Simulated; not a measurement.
## SnO under a change: uniaxial strain ε_zz = +3.00 %

The reference is SnO (space group P4/nmm, No. 129; a = 3.837 Å, c = 4.759 Å; layered, stacked along the Cartesian z axis). Axes: x, y, z lie along a, b, c of the conventional cell.

The change: the cell is stretched by 3.00 % along z with no lateral relaxation; the atoms relax in the strained cell.

Computed with PBE-D3(BJ), spin-orbit coupling left out. Settings: 12×12×10 k-points, 0.05 eV Fermi–Dirac smearing.

The volume per atom goes up by 0.525 Å³ to 18.04 Å³ and the space group is still P4/nmm (No. 129). The shortest interatomic distance goes up by 0.003 Å, from 2.241 Å to 2.244 Å and the energy increases by 1.8 meV/atom. The pressure (mean of the normal stresses, compression positive) goes from zero to -0.6 GPa and the band gap goes from zero to 0.14 eV (indirect, from a valence-band maximum near Γ to the conduction-band minimum at M). The largest internal atomic displacement amounts to 0.029 Å and the stress (xx, yy, zz, yz, xz, xy; compression positive) amounts to (-0.3, -0.3, -1.0, 0.0, 0.0, 0.0) GPa (rough).

Final structure:

```yaml
crystal:
  lattice:
    - [3.83709, 0.00000, 0.00000]
    - [0.00000, 3.83709, 0.00000]
    - [0.00000, 0.00000, 4.90158]
  atoms:
    - { symbol: Sn, position: [0.50000, 0.00000, 0.76248] }
    - { symbol: Sn, position: [0.00000, 0.50000, 0.23752] }
    - { symbol: O, position: [0.50000, 0.50000, 0.00000] }
    - { symbol: O, position: [0.00000, 0.00000, 0.00000] }
```

No phonon test of stability was made. All final runs are without spin polarisation. The zero or small gap of SnO can change with the level of theory.
